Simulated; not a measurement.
Gap of rock salt AlN, (110) cell, strained to MgO (AlN held in this type, which need not be the stable form; held in plane at the lattice of MgO), on one geometry relaxed at PBE.

Methods: PBE (plane waves to 420 eV, PAW); r2SCAN (plane waves to 500 eV, PAW); HSE06 (plane waves to 420 eV, PAW). Geometries and values that name no level are of the first. No spin–orbit coupling; PBE gaps are too small against experiment. Its k-point mesh 10×7×11, Fermi–Dirac width 0.01 eV. HSE06 ran on meshes of its own (7×5×7); its edges and gaps are taken over the mesh and over extra points off it, mostly where PBE has its edges.

| level | gap (eV) |
|---|---|
| PBE | 3.21 |
| r2SCAN | ___ |
| HSE06 | 4.49 |

Problem. Complete the blanks.

Solution. 
- r2SCAN, gap (eV): 3.96
